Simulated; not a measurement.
Amorphous alumina (Al28O42), 70 atoms at 3.17 g/cm³, one PBE-relaxed geometry, zone centre. Methods: PBE, scalar-relativistic without spin-orbit coupling; r2SCAN, scalar-relativistic without spin-orbit coupling; HSE06, scalar-relativistic without spin-orbit coupling. Plane waves to 420 eV (r2SCAN 500 eV); exact exchange is cut at the cell's faces. At PBE the levels at the filled edge of the gap are localised (band-tail or defect states), and the nearest spread-out levels lie 3.9 eV apart at the zone centre. All rungs ran without spin polarisation.

A CHGNet melt-quench gave the starting glass, which DFT then relaxed. O atoms were pushed apart under 1.9 Å during the dynamics, to hinder bonds among them. The hot cell started wider than the set density and was brought back towards it in steps. It is the lowest in DFT energy of 8 quenches. It is a model cell: composition and starting density were chosen by hand, and all elements were melted together. No dispersion term was used. Its density started from a set value of 3.17 and ended at 3.17 g/cm³. The simulated quench (nominally 140 K/ps over its main leg) is rapid and tends to freeze in more defects than a deposited or slowly cooled glass has. A cell of this size samples the disorder only roughly. The volume was held where the preparation left it and the shape relaxed, at a PBE pressure of 1.0 GPa. Stress components on the final sampling reach 1.0 GPa.

The relaxation ran on the zone centre alone. At PBE the level gap is 3.46 eV on a 2×2×2 Γ-centred mesh, and the spacing at the zone centre alone 3.45 eV.

What zone-centre spacing does r2SCAN give, roughly?

4.11 eV (+0.66 eV against PBE).

What zone-centre spacing does HSE06 give, roughly?

5.18 eV (+1.73 eV against PBE).

The highest filled and the lowest empty state spread over these numbers of atoms (participation numbers): PBE: 6.8 and 57.1; r2SCAN: 6.5 and 56.5; HSE06: 6.9 and 56.5.
